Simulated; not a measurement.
The starting structures come from a database of crystals and need not be the phases stable at ambient conditions.

 Where the default PAW files enter, the runs use the earlier of the program's two default sets.

# Evanescent states of Ba2H3I (P-3m1, not sure to be the ambient phase, 6 atoms a cell, 22.9 Å³ an atom) along the normal of (100)

Method: r2SCAN (plane waves, PAW).

The gap is the functional's own. No spin-orbit coupling.

Energies count from the valence-band top; κ is the least over a 8×4 mesh across the current.

| E (eV) | κ (1/Å) | where |
|---|---|---|
| 0.07 | 0.070 | off Γ |
| 0.21 | 0.117 | off Γ |
| 0.35 | 0.146 | off Γ |
| 0.49 | 0.166 | off Γ |
| 0.63 | [?] | off Γ |
| 0.77 | [?] | off Γ |
| 0.91 | [?] | off Γ |
| 1.05 | [?] | off Γ |
| 1.19 | [?] | off Γ |
| 1.33 | [?] | off Γ |
| 1.47 | [?] | off Γ |
| 1.61 | [?] | off Γ |
| 1.75 | [?] | off Γ |
| 1.89 | [?] | off Γ |
| 2.03 | [?] | off Γ |
| 2.17 | 0.189 | off Γ |
| 2.31 | 0.180 | off Γ |
| 2.45 | 0.155 | off Γ |
| 2.59 | 0.105 | off Γ |

Task: Complete the blanks.

Result: 
- 0.63, κ (1/Å): 0.181
- 0.77, κ (1/Å): 0.192
- 0.91, κ (1/Å): 0.200
- 1.05, κ (1/Å): 0.206
- 1.19, κ (1/Å): 0.210
- 1.33, κ (1/Å): 0.212
- 1.47, κ (1/Å): 0.212
- 1.61, κ (1/Å): 0.211
- 1.75, κ (1/Å): 0.208
- 1.89, κ (1/Å): 0.203
- 2.03, κ (1/Å): 0.197
